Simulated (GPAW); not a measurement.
Band structure of RuAl (P1, 2 atoms in the cell).

```yaml
crystal:
  lattice:
    - [2.99000, 0.00000, 0.00000]
    - [0.00000, 2.99000, 0.00000]
    - [0.00000, 0.00000, 2.99000]
  atoms:
    - { symbol: Al, position: [0.49754, 0.49206, 0.49458] }
    - { symbol: Ru, position: [0.00246, 0.00794, 0.00542] }
```

Method of the run: PBE, GPAW PAW datasets PBE (gpaw-data 1.0.1) (plane waves; GPAW).

Settings: mode = pw; ecut = 600 eV; xc = PBE; kpts = 7 7 7; mesh shift (steps) = 0 0 0; occupations.name = methfessel-paxton; occupations.width = 0.05 eV; occupations.order = 0; nbands = -6; convergence.density = 1e-05 e/electron; symmetry.symmorphic = false; symmetry.tolerance = 0.0005; maxiter = 120; bandpath_npoints = 40.

The starting cell has typed, rounded lattice constants, without a prior relaxation at this level. Its atoms were displaced at random from the sites of space group no. 221. Spin polarisation is off.

Levels in eV from the Fermi level, bands 6 to 13:
```tsv
point	6	7	8	9	10	11	12	13
Γ	-3.61	-3.61	0.14	0.15	0.15	6.05	6.05	6.06
X	-5.53	-2.81	-1.63	-1.63	0.40	2.23	7.40	11.03
M	-3.10	-1.44	-1.43	-1.18	-1.18	1.47	5.28	6.18
R	-4.66	-4.66	1.56	1.56	2.51	4.10	4.10	4.11
```

Bands cross the Fermi level along this path, so the cell is metallic at this level.
